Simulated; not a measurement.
## SrTe: response to strain

Consider SrTe in the rock salt structure (space group Fm-3m, No. 225; a = 6.719 Å). Axes: x, y, z lie along the cube axes.

Strains are applied to the cell and any free atomic positions relax; under biaxial strain the out-of-plane vector relaxes too.

Calculations: PBE (PAW; 420 eV plane waves; no SOC).

Notes on the quantities. energy relative to the base: free energy F.

```tsv
biaxial strain, plane normal [111], relaxed out of plane (%)	energy relative to the base (meV/atom)
-2.5	8.5
-2.08	5.8
-1.67	?
-1.25	2.1
-0.83	0.9
-0.42	0.2
0	0.0
```

**Question.** Fit ΔE = Aε² + Bε³ (ε in %) to the rows shown and predict the withheld row.

**Answer.** Least squares on the printed values gives A = 1.29 and B = -0.028 meV/atom (largest residual 0.0 meV/atom); this predicts 3.7 meV/atom, and the run gives 3.7 meV/atom, in agreement.

Stability against distortions was not tested.
